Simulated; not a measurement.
# MoP: point defects

Consider a 28-atom supercell of MoP (space group P-6m2, No. 187; a = 3.2063 Å, c = 3.1738 Å) at its relaxed geometry.

One neutral defect a cell, atoms relaxed at fixed cell.

Level of theory: plane-wave PAW DFT at the PBEsol level (unnamed code 420 eV), spin-orbit coupling left out.

```csv
case,largest displacement of a host atom from its site in the perfect cell,pressure
perfect supercell,–,0.0 GPa
S on a P site,0.01 Å,-0.1 GPa
Si on a P site,0.03 Å,0.8 GPa
H interstitial (started 1.93 Å from the nearest host atom),0.04 Å,1.4 GPa
```

In so small a cell the defect repeats every few ångströms: this is an ordered compound, not a dilute defect. All final runs are without spin polarisation. An odd electron count without spin: Mo14P13S, Mo14SiP13 and Mo14P14H.
